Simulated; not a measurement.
H on the N site in wurtzite GaN. These are PBE, PAW (plane waves to 420 eV) values and carry that method's errors.

Input file:

Input:
```yaml
crystal:
  lattice:
    - [9.65542959, 0.0, 0.0]
    - [0.0, 11.14912974, 0.0]
    - [0.0, 0.0, 10.4861943]
  atoms:
    - { symbol: Ga, position: [0.0028882415, 0.1638368803, 0.4957405118] }
    - { symbol: Ga, position: [-0.0029450746, 0.3336854655, 0.2447921259] }
    - { symbol: Ga, position: [0.1693545484, 0.0788298848, 0.2517368048] }
    - { symbol: Ga, position: [0.166874483, 0.4171055072, 0.499122124] }
    - { symbol: H, position: [-0.0060539406, 0.167204313, 0.1870261309] }
    - { symbol: N, position: [-0.001024155, 0.3374042384, 0.4345617878] }
    - { symbol: N, position: [0.1648532933, 0.0871726752, 0.4418286794] }
    - { symbol: N, position: [0.1620602529, 0.4134967773, 0.1863421291] }
    - { symbol: Ga, position: [-0.0007898252, 0.1703104314, 1.0039640374] }
    - { symbol: Ga, position: [0.0000471403, 0.333190767, 0.748972939] }
    - { symbol: Ga, position: [0.1667476335, 0.083149232, 0.7489842837] }
    - { symbol: Ga, position: [0.1666994555, 0.4120508486, 1.0027582891] }
    - { symbol: N, position: [0.0006838596, 0.1661182849, 0.6881691059] }
    - { symbol: N, position: [0.0058928472, 0.333331716, 0.9363674316] }
    - { symbol: N, position: [0.1666537601, 0.0809698291, 0.9330429645] }
    - { symbol: N, position: [0.1675772712, 0.4164956054, 0.6881601972] }
    - { symbol: Ga, position: [-0.0005148499, 0.6672218207, 0.5002209251] }
    - { symbol: Ga, position: [-0.0037353076, 0.8299117039, 0.247046221] }
    - { symbol: Ga, position: [0.1658121086, 0.5836413434, 0.2499178623] }
    - { symbol: Ga, position: [0.1668597431, 0.9160645341, 0.5003599153] }
    - { symbol: N, position: [0.0006116746, 0.6671667222, 0.1878136327] }
    - { symbol: N, position: [-0.0006507042, 0.8338153109, 0.4378441934] }
    - { symbol: N, position: [0.166033898, 0.5829732532, 0.4376828208] }
    - { symbol: N, position: [0.1716531937, 0.9186254759, 0.1908889508] }
    - { symbol: Ga, position: [-0.000590211, 0.6668043238, 0.9991686312] }
    - { symbol: Ga, position: [0.0003625438, 0.8339343218, 0.750282343] }
    - { symbol: Ga, position: [0.1665152192, 0.583092312, 0.7506237592] }
    - { symbol: Ga, position: [0.1695883089, 0.9135599992, 1.0036365334] }
    - { symbol: N, position: [0.0007734895, 0.6667141144, 0.688659677] }
    - { symbol: N, position: [-0.0006635051, 0.8335619123, 0.9387350596] }
    - { symbol: N, position: [0.1674220811, 0.5834562742, 0.9386689254] }
    - { symbol: N, position: [0.1669861636, 0.9170853523, 0.6888556398] }
    - { symbol: Ga, position: [0.3333285832, 0.165945142, 0.500201483] }
    - { symbol: Ga, position: [0.3290505855, 0.3300505184, 0.2475792769] }
    - { symbol: Ga, position: [0.4998971687, 0.0825917625, 0.2494910562] }
    - { symbol: Ga, position: [0.5004755897, 0.4167716718, 0.5005462541] }
    - { symbol: N, position: [0.338020591, 0.1688679096, 0.1911218394] }
    - { symbol: N, position: [0.3330431514, 0.3330720083, 0.4389502309] }
    - { symbol: N, position: [0.5001858141, 0.0826823052, 0.4377056858] }
    - { symbol: N, position: [0.5006055895, 0.4168365016, 0.1875564342] }
    - { symbol: Ga, position: [0.3312055774, 0.1644103189, 0.9950056121] }
    - { symbol: Ga, position: [0.3334432731, 0.3332021498, 0.7489758126] }
    - { symbol: Ga, position: [0.4993659909, 0.0827494678, 0.7499187962] }
    - { symbol: Ga, position: [0.5004685607, 0.4159747278, 0.9997202337] }
    - { symbol: N, position: [0.3342599175, 0.1666714686, 0.6882766438] }
    - { symbol: N, position: [0.3326095805, 0.3333531201, 0.9376429552] }
    - { symbol: N, position: [0.4990679091, 0.0833289835, 0.9381787841] }
    - { symbol: N, position: [0.4995090661, 0.4170992352, 0.687617051] }
    - { symbol: Ga, position: [0.3334142528, 0.6668895674, 0.5006381256] }
    - { symbol: Ga, position: [0.3340933365, 0.8328761564, 0.249713498] }
    - { symbol: Ga, position: [0.4991684767, 0.5834547423, 0.2494508714] }
    - { symbol: Ga, position: [0.500728465, 0.9162158114, 0.5000552486] }
    - { symbol: N, position: [0.3325009674, 0.667026439, 0.1882371963] }
    - { symbol: N, position: [0.333393786, 0.8333669471, 0.4373276808] }
    - { symbol: N, position: [0.5008572293, 0.5836356483, 0.4382849203] }
    - { symbol: N, position: [0.5003479384, 0.9169671097, 0.1889127418] }
    - { symbol: Ga, position: [0.3329017035, 0.6666872563, 1.0005769919] }
    - { symbol: Ga, position: [0.3334972879, 0.8338810509, 0.7492044439] }
    - { symbol: Ga, position: [0.499220108, 0.5834691334, 0.7493692608] }
    - { symbol: Ga, position: [0.50090721, 0.9165518655, 0.9996618477] }
    - { symbol: N, position: [0.3342184701, 0.6667399463, 0.6884409109] }
    - { symbol: N, position: [0.3335619337, 0.8327418805, 0.9387282452] }
    - { symbol: N, position: [0.5000800252, 0.5841368031, 0.9381451671] }
    - { symbol: N, position: [0.4999466308, 0.9172138863, 0.6888124356] }
    - { symbol: Ga, position: [0.6659594892, 0.1667723378, 0.4992688734] }
    - { symbol: Ga, position: [0.667642019, 0.3281332517, 0.2509846724] }
    - { symbol: Ga, position: [0.8322528418, 0.0885104673, 0.2510210582] }
    - { symbol: Ga, position: [0.8331383973, 0.4159631266, 0.4994359319] }
    - { symbol: N, position: [0.6618970144, 0.167362729, 0.1917755656] }
    - { symbol: N, position: [0.66666457, 0.3335951554, 0.4389952765] }
    - { symbol: N, position: [0.8369889972, 0.0857056169, 0.4420624637] }
    - { symbol: N, position: [0.8274754195, 0.4149737603, 0.1888206453] }
    - { symbol: Ga, position: [0.6711603781, 0.169269168, 1.0026382991] }
    - { symbol: Ga, position: [0.6661002714, 0.3331990984, 0.7504831353] }
    - { symbol: Ga, position: [0.8325458614, 0.0834245629, 0.7502654617] }
    - { symbol: Ga, position: [0.8286621521, 0.4197890658, 0.9980226119] }
    - { symbol: N, position: [0.6667836239, 0.167310359, 0.6876768201] }
    - { symbol: N, position: [0.6670131301, 0.3328062394, 0.9387497677] }
    - { symbol: N, position: [0.8293570228, 0.0805558928, 0.9349255523] }
    - { symbol: N, position: [0.8334998288, 0.4160663852, 0.6887364017] }
    - { symbol: Ga, position: [0.6665369361, 0.6659489127, 0.4994424075] }
    - { symbol: Ga, position: [0.6664799267, 0.8334397443, 0.2489833724] }
    - { symbol: Ga, position: [0.8327087557, 0.5836752073, 0.2503398443] }
    - { symbol: Ga, position: [0.8330636331, 0.9174316601, 0.4997009143] }
    - { symbol: N, position: [0.6668903815, 0.6674434041, 0.1882936358] }
    - { symbol: N, position: [0.6666488891, 0.8337856962, 0.4388940723] }
    - { symbol: N, position: [0.8336015366, 0.5833943389, 0.4390028133] }
    - { symbol: N, position: [0.8305156874, 0.9142220238, 0.192571153] }
    - { symbol: Ga, position: [0.6668293496, 0.6661998872, 0.9991325635] }
    - { symbol: Ga, position: [0.666362673, 0.8331013615, 0.7490436566] }
    - { symbol: Ga, position: [0.8332454332, 0.5826154722, 0.7502006706] }
    - { symbol: Ga, position: [0.8359391886, 0.9189510885, 1.004408177] }
    - { symbol: N, position: [0.6665563849, 0.6673912319, 0.6885478418] }
    - { symbol: N, position: [0.6662686531, 0.8327108237, 0.9377781432] }
    - { symbol: N, position: [0.8337821127, 0.5826550133, 0.9383972106] }
    - { symbol: N, position: [0.8327636058, 0.9162260002, 0.6886752683] }
  host:
    repeats: [3, 2, 2]
    atoms:
      - { symbol: Ga, position: [0.0, 0.3333333, 0.9996332] }
      - { symbol: Ga, position: [0.0, 0.6666667, 0.4996332] }
      - { symbol: Ga, position: [0.5, 0.1666667, 0.4996332] }
      - { symbol: Ga, position: [0.5, 0.8333333, 0.9996332] }
      - { symbol: N, position: [0.0, 0.3333333, 0.3763668] }
      - { symbol: N, position: [0.0, 0.6666667, 0.8763668] }
      - { symbol: N, position: [0.5, 0.1666667, 0.8763668] }
      - { symbol: N, position: [0.5, 0.8333333, 0.3763668] }
basis:
  ecutwfc: 420
  ecutrho_ratio: 4
  xc_grid: 2
kpoints:
  mp_grid: { grid: [2, 2, 2], shift: [0.5, 0.5, 0.5] }
hamiltonian:
  xc: pbe
  dispersion: none
  pseudopotentials: { kind: paw }
total_charge: 2
scf:
  n_extra_bands: 34
  occupations: { method: fermi_dirac, width: 0.01 }
relax:
  f_tol: 0.02
  max_steps: 90
checkpoint:
  write: qp2m0.run
  write_every: 1000
output:
  forces: true
  charged_corrections:
    epsilon: [5.954, 5.954, 6.14]
    static_epsilon: [10.494, 10.494, 11.662]
    defect_position: [0.0, 0.166667, 0.188183]
```

Output (later SCF tables left out, long numbers rounded):

```
Relaxation: its limit of steps is 90 (relax.max_steps)
WARN dft: RAYON_NUM_THREADS=8 ignored (pool sized by the plan → 8); use --threads N
Pseudopotentials: kind: paw
Pseudopotential: Ga, paw, valence charge 13
Pseudopotential: H, paw, valence charge 1
Pseudopotential: N, paw, valence charge 5
Functional definition: PBE
Crystal: 96 atoms, lattice volume = 1128.835 Å³
Basis set: ecut = 420 eV, 22095 PW (Γ), exchange–correlation on 144×150×144 points (8 copies of the dense FFT grid, shifted against one another)
Bands: 463, of which v1, the nominal top of the filled ones, is band 429 counted from 1 (428 counted from 0)
Symmetry: 1 space group operations
Space group: P1 (ITA 1), of the structure as read, at distance tolerance 1.0e-4 Å
k-points: 4 of 8 (time reversal used)
Initial density: superposition of atomic densities (neutral atoms scaled as one to the charged cell's electrons …
Initial wavefunctions: pseudopotential atomic-orbital guess
Eigensolver: davidson
Functional: x = pbe(κ = 0.804, μ = 0.219515), c = pbe(β = 0.066725)
SCF iter   1: F=—  HF=-199708.749896 eV  |F-HF|=—  |Δ(HF+E_count)|=         —  Δρ=1.16e-2  dr2=2.96e0  ethr=1.77e-3  ⟨swp⟩=6.0  Hψ=6497  notcnv=0  defer=56
all-band conjugate gradients solve this SCF's bands
preconditioner: auto → Resta (q_TF=auto, 2.606 Å⁻¹)
SCF iter   2: F=—  HF=-199708.086033 eV  |F-HF|=—  |Δ(HF+E_count)|=   6.64e-1  Δρ=4.49e-3  dr2=6.80e-1  ethr=3.45e-4  ⟨swp⟩=4.0  Hψ=3739  notcnv=0  defer=120
SCF iter   3: F=—  HF=-199707.911875 eV  |F-HF|=—  |Δ(HF+E_count)|=   1.74e-1  Δρ=2.31e-3  dr2=7.21e-2  ethr=7.93e-5  ⟨swp⟩=3.0  Hψ=3302  notcnv=0  defer=120
SCF iter   4: F=—  HF=-199707.885131 eV  |F-HF|=—  |Δ(HF+E_count)|=   2.67e-2  Δρ=1.10e-3  dr2=1.04e-2  ethr=8.41e-6  ⟨swp⟩=3.0  Hψ=3472  notcnv=0  defer=120
SCF iter   5: F=—  HF=-199707.886232 eV  |F-HF|=—  |Δ(HF+E_count)|=   1.10e-3  Δρ=4.33e-4  dr2=2.00e-3  ethr=1.21e-6  ⟨swp⟩=2.0  Hψ=3464  notcnv=0  defer=120
SCF iter   6: F=—  HF=-199707.886341 eV  |F-HF|=—  |Δ(HF+E_count)|=   1.09e-4  Δρ=1.14e-4  dr2=1.97e-4  ethr=2.33e-7  ⟨swp⟩=2.0  Hψ=3465  notcnv=0  defer=120
SCF iter   7: F=—  HF=-199707.886399 eV  |F-HF|=—  |Δ(HF+E_count)|=   5.78e-5  Δρ=5.55e-5  dr2=3.79e-5  ethr=2.30e-8  ⟨swp⟩=2.0  Hψ=3448  notcnv=0  defer=120
SCF iter   8: F=-199707.886400 eV  HF=-199707.886401 eV  |F-HF|=7.58e-7  |Δ(HF+E_count)|=   2.02e-6  Δρ=1.89e-5  dr2=5.25e-6  ethr=1.17e-9  ⟨swp⟩=4.0  Hψ=6624  notcnv=0
SCF 1 converged in 8 iterations: F = -199707.886400 eV  dr2 = 5.25e-6
[...]
  atom  30  N     -0.00134824    -0.00498555     0.00056814
  atom  31  N      0.00055443    -0.00372851     0.00154591
  atom  32  N     -0.00022434    -0.00012004    -0.00489401
  atom  33  Ga     0.00058438    -0.00542766     0.00078159
  atom  34  Ga     0.00367748    -0.00229362    -0.00078211
  atom  35  Ga     0.00127796    -0.00221659     0.00061710
  atom  36  Ga    -0.00157742     0.00244140     0.00222800
  atom  37  N     -0.00107816     0.00239383     0.00271817
  atom  38  N     -0.00096618     0.00227408    -0.00237611
  atom  39  N      0.00052169     0.00188322    -0.00135183
  atom  40  N      0.00093705     0.00033103     0.00221649
  atom  41  Ga    -0.00622717    -0.00790739    -0.00075052
  atom  42  Ga     0.00014522    -0.00353128     0.00253862
  atom  43  Ga    -0.00101743    -0.00176165     0.00103767
  atom  44  Ga    -0.00095862    -0.00055044    -0.00436722
  atom  45  N     -0.00010933     0.00484609    -0.00410243
  atom  46  N     -0.00038385     0.00392489     0.00276468
  atom  47  N      0.00054573     0.00490093     0.00362159
  atom  48  N     -0.00088616    -0.00116330    -0.00205088
  atom  49  Ga     0.00018704     0.00491183     0.00277562
  atom  50  Ga     0.00102600     0.00015840    -0.00084553
  atom  51  Ga    -0.00111382     0.00128159    -0.00136415
  atom  52  Ga    -0.00214464    -0.00167693     0.00334322
  atom  53  N     -0.00111924    -0.00290687     0.00329105
  atom  54  N      0.00086794    -0.00124399    -0.00041810
  atom  55  N      0.00002341    -0.00391819    -0.00043634
  atom  56  N     -0.00045375     0.00161407     0.00287172
  atom  57  Ga    -0.00028782     0.00587964    -0.00234353
  atom  58  Ga    -0.00239739     0.00446919     0.00235745
  atom  59  Ga     0.00009777     0.00232572     0.00008490
  atom  60  Ga    -0.00068433    -0.00022029    -0.00131864
  atom  61  N     -0.00036691    -0.00353037    -0.00252126
  atom  62  N     -0.00039439    -0.00300013    -0.00051651
  atom  63  N     -0.00010748    -0.00151421    -0.00134651
  atom  64  N      0.00044436    -0.00012325    -0.00098097
  atom  65  Ga    -0.00059465    -0.00578431     0.00072400
  atom  66  Ga    -0.00440184    -0.00307668     0.00153598
  atom  67  Ga    -0.00368730    -0.01010073    -0.01557295
  atom  68  Ga    -0.00194999     0.00212140     0.00372203
  atom  69  N      0.00000358     0.00422944     0.00147910
  atom  70  N      0.00040747     0.00118062    -0.00162741
  atom  71  N      0.00031032     0.00451451     0.00912689
  atom  72  N      0.00118928    -0.00143056     0.00123212
  atom  73  Ga     0.00406297    -0.00912833    -0.00201728
  atom  74  Ga     0.00086062    -0.00314282     0.00108005
  atom  75  Ga     0.00284873    -0.00019243     0.00834539
  atom  76  Ga     0.00522612    -0.00259824    -0.00563888
  atom  77  N      0.00121370     0.00293573    -0.00337110
  atom  78  N     -0.00060891     0.00333652     0.00298410
  atom  79  N     -0.00371652    -0.00005364    -0.00293327
  atom  80  N     -0.00017951     0.00033395    -0.00443712
  atom  81  Ga    -0.00054193     0.00424818     0.00327678
  atom  82  Ga    -0.00056103     0.00177258    -0.00246559
  atom  83  Ga    -0.00080111     0.00595730    -0.00048342
  atom  84  Ga     0.00061345    -0.00025546     0.00110552
  atom  85  N      0.00177963    -0.00449383     0.00296212
  atom  86  N     -0.00024130    -0.00173922     0.00031048
  atom  87  N      0.00130999    -0.00170926    -0.00041498
  atom  88  N      0.00237906     0.00279914     0.00351355
  atom  89  Ga    -0.00057358     0.00539798    -0.00363845
  atom  90  Ga     0.00114249     0.00384335     0.00212702
  atom  91  Ga     0.00048768     0.00024390     0.00043133
  atom  92  Ga    -0.00035935     0.00542980    -0.00011916
  atom  93  N      0.00022084    -0.00344069    -0.00236791
  atom  94  N      0.00081943    -0.00237234     0.00007344
  atom  95  N     -0.00011074    -0.00373858     0.00223937
  atom  96  N     -0.00030834     0.00124417    -0.00352077
  max |Σ_I F_I| component: 4.00e-5 eV/Å
--- Charged-cell corrections in eV (Makov–Payne, q = +2.000 e, ε = [10.494, 10.494, 11.662]) ---
  F (periodic)     = -199710.290683  (uncorrected; the corrections below are reported, never added to it)
  E_corr1          = +0.717697  (monopole, q²α_M/2ε̄L, of the cell on which ε is isotropic)
  F Makov-Payne    = -199709.572986  (F + E_corr1; no measured alignment; for a localised charge, not one spread in a band: unchecked)
  no potential alignment in this run, which stands beside a crystal …
--- Band table (eV) ---
--- Relaxed structure (6 steps of the walk, 6 accepted, 0 SCFs on fresh bases) ---
  F+E_penalty+E_count = -199710.29068328 eV   max|allowed force component| = 1.889e-2 eV/Å
  atoms:
    - { symbol: Ga, position: [-0.000200, 0.166543, 0.500713] }
    - { symbol: Ga, position: [-0.000250, 0.351522, 0.257644] }
    - { symbol: Ga, position: [0.180664, 0.075506, 0.256295] }
    - { symbol: Ga, position: [0.168949, 0.417789, 0.501283] }
    - { symbol: H, position: [-0.001142, 0.160928, 0.203392] }
    - { symbol: N, position: [-0.000168, 0.333163, 0.439425] }
    - { symbol: N, position: [0.166225, 0.083347, 0.439071] }
    - { symbol: N, position: [0.166848, 0.415619, 0.187715] }
    - { symbol: Ga, position: [-0.000248, 0.166426, 0.968708] }
    - { symbol: Ga, position: [-0.000172, 0.335902, 0.746244] }
    - { symbol: Ga, position: [0.168910, 0.081842, 0.746095] }
    - { symbol: Ga, position: [0.168091, 0.417385, 0.998812] }
    - { symbol: N, position: [-0.000148, 0.166647, 0.689678] }
    - { symbol: N, position: [-0.000198, 0.334375, 0.938657] }
    - { symbol: N, position: [0.167787, 0.082464, 0.938463] }
    - { symbol: N, position: [0.167048, 0.417033, 0.688538] }
    - { symbol: Ga, position: [-0.000160, 0.665861, 0.500514] }
    - { symbol: Ga, position: [-0.000186, 0.832163, 0.251147] }
    - { symbol: Ga, position: [0.167367, 0.585650, 0.250453] }
    - { symbol: Ga, position: [0.166418, 0.914211, 0.500908] }
    - { symbol: N, position: [-0.000159, 0.666558, 0.188095] }
    - { symbol: N, position: [-0.000147, 0.832824, 0.438384] }
    - { symbol: N, position: [0.166588, 0.583138, 0.438010] }
    - { symbol: N, position: [0.165460, 0.916717, 0.187702] }
    - { symbol: Ga, position: [-0.000164, 0.666056, 0.999543] }
    - { symbol: Ga, position: [-0.000163, 0.832563, 0.749854] }
    - { symbol: Ga, position: [0.166788, 0.584181, 0.750007] }
    - { symbol: Ga, position: [0.166430, 0.914715, 0.998901] }
    - { symbol: N, position: [-0.000158, 0.666486, 0.688357] }
    - { symbol: N, position: [-0.000145, 0.833041, 0.938286] }
    - { symbol: N, position: [0.166446, 0.583103, 0.938409] }
    - { symbol: N, position: [0.166659, 0.915942, 0.688305] }
    - { symbol: Ga, position: [0.334883, 0.167866, 0.501005] }
    - { symbol: Ga, position: [0.334218, 0.334059, 0.251429] }
    - { symbol: Ga, position: [0.499972, 0.082245, 0.250453] }
    - { symbol: Ga, position: [0.499868, 0.417584, 0.500574] }
    - { symbol: N, position: [0.331947, 0.167380, 0.187758] }
    - { symbol: N, position: [0.333416, 0.333375, 0.438577] }
    - { symbol: N, position: [0.499845, 0.083388, 0.437840] }
    - { symbol: N, position: [0.499804, 0.416216, 0.188093] }
    - { symbol: Ga, position: [0.334348, 0.167576, 0.998787] }
    - { symbol: Ga, position: [0.333790, 0.333719, 0.750014] }
    - { symbol: Ga, position: [0.499864, 0.082570, 0.750059] }
    - { symbol: Ga, position: [0.499833, 0.417316, 0.999600] }
    - { symbol: N, position: [0.333760, 0.166794, 0.688408] }
    - { symbol: N, position: [0.333224, 0.333250, 0.938418] }
    - { symbol: N, position: [0.499837, 0.083303, 0.938676] }
    - { symbol: N, position: [0.499845, 0.416594, 0.688395] }
    - { symbol: Ga, position: [0.333606, 0.666551, 0.500288] }
    - { symbol: Ga, position: [0.334822, 0.831676, 0.250319] }
    - { symbol: Ga, position: [0.499865, 0.583039, 0.250259] }
    - { symbol: Ga, position: [0.499874, 0.916351, 0.500380] }
    - { symbol: N, position: [0.333367, 0.666364, 0.187574] }
    - { symbol: N, position: [0.333183, 0.833418, 0.437899] }
    - { symbol: N, position: [0.499855, 0.583447, 0.438035] }
    - { symbol: N, position: [0.499855, 0.916816, 0.188003] }
    - { symbol: Ga, position: [0.333514, 0.666453, 0.999035] }
    - { symbol: Ga, position: [0.333921, 0.832615, 0.749835] }
    - { symbol: Ga, position: [0.499852, 0.583355, 0.749810] }
    - { symbol: Ga, position: [0.499861, 0.916252, 0.999418] }
    - { symbol: N, position: [0.333284, 0.666562, 0.688196] }
    - { symbol: N, position: [0.333157, 0.833405, 0.938304] }
    - { symbol: N, position: [0.499850, 0.583266, 0.938113] }
    - { symbol: N, position: [0.499853, 0.916667, 0.688274] }
    - { symbol: Ga, position: [0.664872, 0.167848, 0.500914] }
    - { symbol: Ga, position: [0.665413, 0.334059, 0.251372] }
    - { symbol: Ga, position: [0.819827, 0.075967, 0.255982] }
    - { symbol: Ga, position: [0.830713, 0.417794, 0.501268] }
    - { symbol: N, position: [0.667809, 0.167381, 0.187759] }
    - { symbol: N, position: [0.666274, 0.333382, 0.438530] }
    - { symbol: N, position: [0.833505, 0.083370, 0.438987] }
    - { symbol: N, position: [0.832738, 0.415706, 0.187717] }
    - { symbol: Ga, position: [0.665324, 0.167594, 0.998817] }
    - { symbol: Ga, position: [0.665882, 0.333710, 0.750018] }
    - { symbol: Ga, position: [0.830740, 0.081829, 0.746036] }
    - { symbol: Ga, position: [0.831545, 0.417405, 0.998830] }
    - { symbol: N, position: [0.665916, 0.166814, 0.688345] }
    - { symbol: N, position: [0.666440, 0.333259, 0.938413] }
    - { symbol: N, position: [0.831826, 0.082459, 0.938368] }
    - { symbol: N, position: [0.832613, 0.417035, 0.688529] }
    - { symbol: Ga, position: [0.666098, 0.666580, 0.500276] }
    - { symbol: Ga, position: [0.664988, 0.831811, 0.250316] }
    - { symbol: Ga, position: [0.832271, 0.585700, 0.250446] }
    - { symbol: Ga, position: [0.833273, 0.914282, 0.500834] }
    - { symbol: N, position: [0.666307, 0.666454, 0.187585] }
    - { symbol: N, position: [0.666531, 0.833435, 0.437886] }
    - { symbol: N, position: [0.833099, 0.583145, 0.438007] }
    - { symbol: N, position: [0.834285, 0.916849, 0.187704] }
    - { symbol: Ga, position: [0.666176, 0.666478, 0.999053] }
    - { symbol: Ga, position: [0.665804, 0.832622, 0.749820] }
    - { symbol: Ga, position: [0.832891, 0.584180, 0.750004] }
    - { symbol: Ga, position: [0.833265, 0.914723, 0.998918] }
    - { symbol: N, position: [0.666406, 0.666568, 0.688185] }
    - { symbol: N, position: [0.666550, 0.833409, 0.938286] }
    - { symbol: N, position: [0.833223, 0.583115, 0.938402] }
    - { symbol: N, position: [0.833046, 0.915936, 0.688249] }
```
